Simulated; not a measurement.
Input and output of a self-consistent single point for RbCrSe₂ (R3m, 4 atoms in the cell) (unnamed code).

Level of theory: PBEsol, default PAW files made with PBE (plane waves; the unnamed code).

The change in words: lattice scaled by 0.98; kpoints.mp_grid.grid: 6 6 6 → 14 14 14. Reference geometry:
```
RbCrSe2
1.0
    1.93697     1.11831     7.78303
   -1.93697     1.11831     7.78303
    0.00000    -2.23662     7.78303
Rb Cr Se
1 1 2
Direct
  0.16806   0.16806   0.16806
  0.99775   0.99775   0.99775
  0.38859   0.38859   0.38859
  0.60744   0.60744   0.60744
```
Moments meant for the start (each program seeds them in its own way; μB, in the order of the atoms Rb Cr Se Se): 0.0 3.0 0.0 0.0.

Reference input (self-consistent single point, DFT, PBEsol, plane waves, default PAW files made with PBE): basis.ecutwfc = 420 eV; kpoints.mp_grid.grid = 6 6 6; hamiltonian.xc = pbesol; hamiltonian.pseudopotentials = {kind: paw} (the program's default PAW files); magnetization.spin_polarized = true; scf.occupations.method = fermi_dirac; scf.occupations.width = 0.05 eV. This run's input differs from it in these lines:

Unnamed-code input:
```diff
@@ -2,10 +2,10 @@
   lattice:
-    - [1.93696700, 1.11830800, 7.78302500]
-    - [-1.93696700, 1.11830800, 7.78302500]
-    - [0.00000000, -2.23661600, 7.78302500]
+    - [1.89822800, 1.09594200, 7.62736500]
+    - [-1.89822800, 1.09594200, 7.62736500]
+    - [0.00000000, -2.19188400, 7.62736500]
   atoms:
-    - { symbol: Rb, position_ang: [-0.00000000, -0.00000000, 3.92406889] }
-    - { symbol: Cr, position_ang: [-0.00000000, 0.00000000, 23.29646953], spin: 3.0 }
-    - { symbol: Se, position_ang: [0.00000000, 0.00000000, 9.07328710] }
-    - { symbol: Se, position_ang: [-0.00000000, -0.00000000, 14.18323217] }
+    - { symbol: Rb, position_ang: [-0.00000000, -0.00000000, 3.84558777] }
+    - { symbol: Cr, position_ang: [-0.00000000, 0.00000000, 22.83054164], spin: 3.0 }
+    - { symbol: Se, position_ang: [0.00000000, 0.00000000, 8.89182194] }
+    - { symbol: Se, position_ang: [-0.00000000, -0.00000000, 13.89956843] }
 basis:
@@ -14,3 +14,3 @@
   mp_grid:
-    grid: [6, 6, 6]
+    grid: [14, 14, 14]
 hamiltonian:
```

Log, with long lists cut:

```
SCF iter   1: F=—  HF=-17419.837205 eV  |F-HF|=—  |Δ(HF+E_count)|=         —  Δρ=3.73e-2 (↑3.73e-2 ↓3.43e-2)  dr2=1.62e1  dr2_m=1.05e-1  M=2.800 μB ∫|m|=3.152 μB  β_m=0.30  ethr=3.10e-3  ⟨swp⟩=7.1  Hψ=87842  notcnv=0
Mixer restart at iter 1: flushing history
all-band conjugate gradients solve this SCF's bands
preconditioner: auto → Kerker (q_TF=auto, 2.490 Å⁻¹)
spin=Collinear: Kerker preconditioning applied to the charge; magnetization (m = ρ↑ − ρ↓) channel mixes plain (no charge-response kernel on spin).
   [... lines left out ...]
SCF iter  14: F=—  HF=-17417.621993 eV  |F-HF|=—  |Δ(HF+E_count)|=   3.62e-7  Δρ=3.09e-6 (↑3.09e-6 ↓2.43e-6)  dr2=6.92e-8  dr2_m=6.83e-10  M=3.000 μB ∫|m|=3.505 μB  β_m=0.95  ethr=2.47e-9  ⟨swp⟩=2.7  Hψ=31255  notcnv=0  defer=932
SCF iter  15: F=-17417.621993 eV  HF=-17417.621993 eV  |F-HF|=1.40e-8  |Δ(HF+E_count)|=   1.06e-8  Δρ=1.38e-6 (↑1.38e-6 ↓1.29e-6)  dr2=1.07e-8  dr2_m=3.38e-11  M=3.000 μB ∫|m|=3.505 μB  ethr=1.26e-10  ⟨swp⟩=7.7  Hψ=95791  notcnv=0
SCF 1 converged in 15 iterations: F = -17417.621993 eV  dr2 = 1.07e-8
Magnetization: 3.0000 μB (29.0000 up, 26.0000 down)
Absolute magnetization: 3.4943 μB (∫|ρ↑−ρ↓|, with the PAW one-centre terms)
Spin contamination: 0.0946 ħ² per cell (⟨S²⟩ above its minimum at these occupations)
Per-site moments (μB) at R_I (Å): [(-0.00218103188232519, 1.348870016524549), (2.8582619173434236, 1.0519762431095119), (-0.08404602680185394, 1.0546004831227203), (-0.07607612001409508, 1.0519762431095119)]
Free energy (F): -17417.621993 eV
Internal energy: -17417.621990 eV  (E = F + TS)
E sigma→0 (E₀):  -17417.621992 eV
Entropy (-TS):   -0.000004 eV (-0.001 meV/atom)
Fermi energy:    9.410548 eV
--- Forces (eV/Å), atoms counted from 1 ---
  atom   1  Rb     0.00000000    -0.00000000    -0.13676293
   [... lines left out ...]
  atom   4  Se     0.00000000    -0.00000000     0.16210556
--- Stress (GPa, compression-positive) ---
        0.084478       0.000000       0.000000
        0.000000       0.084478       0.000000
        0.000000       0.000000      -0.297101
  P = ⅓ Tr σ = -0.0427 GPa (-0.427 kbar)
  The stress holds the Pulay correction. Without it, at fixed plane waves, as pw.x and ABINIT print it: P = -0.0624 GPa
```

The run converged in 15 iterations. Against the reference run the free energy falls by 16.1 meV/atom, the pressure goes from -3.07 to -0.04 GPa, the largest force goes from 0.411 to 0.162 eV/Å and the size of the net moment stays at 0.75 μB/atom.

The starting cell comes from a database of computed structures (which also holds hypothetical and non-ambient phases and stackings), without a prior relaxation at this level. Its lattice was rescaled by up to half a per cent. One atom was moved a little off its site on purpose. For this run, on top of that: lattice scaled by 0.98. With one magnetic atom in the cell only a parallel order is possible. The unnamed code's pressure includes its estimate of the finite-basis (Pulay) stress.

Cost on one core of a shared machine: roughly 5 min.
